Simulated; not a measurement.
Take TiAl (space group P4/mmm, No. 123; a = 2.813 Å, c = 4.062 Å; relaxed with 0.1 eV smearing) as the base. Axes: x, y, z lie along a, b, c of the conventional cell.

The values are results of r2SCAN (PAW; 500 eV plane waves; no SOC), not measurements.

The change: uniaxial strain ε_zz = +1.00 %, all other strain components held at zero; the atoms relax in the strained cell.

Q: What does the calculation give for the stress after the change?

A: The stress (xx, yy, zz, yz, xz, xy; compression positive) amounts to (-0.8, -0.8, -1.8, 0.0, 0.0, 0.0) GPa.

Q: How does this affect the energy relative to the base?

A: The energy grows by 0.9 meV/atom.

Stability against distortions was not tested. The final runs are not spin-polarised.
